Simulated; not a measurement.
SiF4 (I-43m, No. 217, 5 atoms in the cell)

Computed with HSE06 (PAW).

Numerical settings: plane-wave cutoff 460 eV, 6×6×6 k mesh, Fermi–Dirac smearing 0.01 eV, scalar-relativistic PAW data made under PBE.

Cell (relaxed at this level):

```
F4Si
1.0
   -2.84681     2.84681     2.84681
    2.84681    -2.84681     2.84681
    2.84681     2.84681    -2.84681
Si F
1 4
Direct
  0.00000   0.00000   0.00000
  0.68388   0.68388   0.68388
  0.00000   0.00000   0.31612
  0.00000   0.31612   0.00000
  0.31612   0.00000   0.00000
```

| Item | Value |
|---|---|
| band gap | 10.27 eV (on the SCF k mesh) (indirect) |
| smallest direct gap on the k points sampled | 10.64 eV |

Note: the relaxation could not lower the start's symmetry, so the cell can be a saddle point above a distorted one.
